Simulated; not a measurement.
Start from AlP in the zinc blende structure (space group F-43m, No. 216).

```
CELL_PARAMETERS angstrom
      0.00000     2.75388     2.75388
      2.75388     0.00000     2.75388
      2.75388     2.75388     0.00000
ATOMIC_POSITIONS crystal
  P  0.25000 0.25000 0.25000
  Al 0.00000 0.00000 0.00000
```

Cartesian axes are those of the cell as printed.

All numbers come from PBE (plane waves to 420 eV, PAW, no spin-orbit coupling).

Base values:

```
Property                            Result
---------------------  -------------------
Valence-band top at Γ  0.00, 0.00, 0.00 eV
Volume per atom                   20.88 Å³
Band gap                           1.63 eV
```

Modification: biaxial strain +2.16 %, plane normal [001], relaxed out of plane (Cartesian); in-plane vectors clamped, the third vector and the atoms free.

Question: Predict the new in-plane stress.

Answer: The mean in-plane stress (compression positive) is -2.6 GPa.

Question: How does this affect the valence-band top at Γ?

Answer: The valence-band top at Γ (three highest levels, from the VBM) goes from 0.00, 0.00, 0.00 eV to 0.00, -0.19, -0.19 eV.

Question: Estimate the effect on the volume per atom.

Answer: The volume per atom grows by 0.442 Å³, from 20.88 Å³ to 21.33 Å³.

Question: What happens to the band gap?

Answer: The band gap shrinks by 0.22 eV to 1.41 eV.

No phonon test of stability was made.

The program is a first-principles code.
